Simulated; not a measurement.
Functionals compared on H on the 1x1 (0001) surface of epsilon TaN (cut with top plane 2 Ta), one in a 1x1 cell, started at the site 'hollow Ta', in the program (plane waves, PAW). The structure was relaxed with PBE; the other rows are single points on it, each with its references at the same level. Cutoff 420 eV (500 eV for r2SCAN).

Host crystal: epsilon TaN, a metal or without a clear band gap (PBE).

Set-up: 21 atoms, 8.7 Å thick at the start under the adsorbate (thin: gaps and levels are the slab's own); mesh 6x6x1; 0.1 eV smearing; dipole correction on; 8 atoms held, the rest relaxed; no symmetry held; no spin, no spin-orbit, no U, no dispersion correction. At the end it is bonded to 2 Ta. In PBE it is, or lies within 0.03 eV of, the lowest of the starts that converged. These notes are the PBE run's. Adsorption energies are against ½ H2(g). A negative adsorption energy means that the adsorbate is more stable on the surface than in its reference.

| functional | adsorption energy (eV) | work function of the top face (eV) | change of the work function (eV) | rough cost of the single point |
|---|---|---|---|---|
| PBE | -1.44 | 4.57 | 0.06 | – |
| RPBE | ___ | ___ | ___ | roughly 2.6 core-minutes |
| r2SCAN | -1.55 | 4.58 | 0.06 | very roughly 4 core-minutes |

### Question
What belongs in the gaps?

### Answer

- RPBE, adsorption energy (eV): -1.32
- RPBE, work function of the top face (eV): 4.43
- RPBE, change of the work function (eV): 0.06

The program is a first-principles code.
